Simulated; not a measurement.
**LaAlO3: response to strain**

Consider LaAlO$_{3}$ (space group R-3c, No. 167; a = 5.3670 Å, c = 13.1080 Å (hexagonal axes)). Axes: x lies along a and z along c of the hexagonal cell.

Strains are applied to the cell and any free atomic positions relax; under biaxial strain the out-of-plane vector relaxes too; under stress the whole cell relaxes.

All numbers come from r2SCAN, no spin-orbit coupling, earlier PAW set.

Candidates:
(a) tensor shear ε_xz = −1.39 %
(b) isotropic strain −2.66 %
(c) strain tensor (xx, yy, zz, yz, xz, xy) = (−0.36, −1.54, +2.62, +1.49, −1.28, +1.04) %
(d) uniaxial stress, 5 GPa compression along z
(e) biaxial strain −4.84 %, plane normal [001], relaxed out of plane

Before the change:

The band gap is 4.38 eV.

Order them by band gap, lowest first.

(e) biaxial strain −4.84 %, plane normal [001], relaxed out of plane (3.87 eV), (a) tensor shear ε_xz = −1.39 % (4.02 eV), (c) strain tensor (xx, yy, zz, yz, xz, xy) = (−0.36, −1.54, +2.62, +1.49, −1.28, +1.04) % (4.04 eV), (b) isotropic strain −2.66 % (4.23 eV), (d) uniaxial stress, 5 GPa compression along z (4.39 eV)

Stability under load was not tested beyond the relaxation.
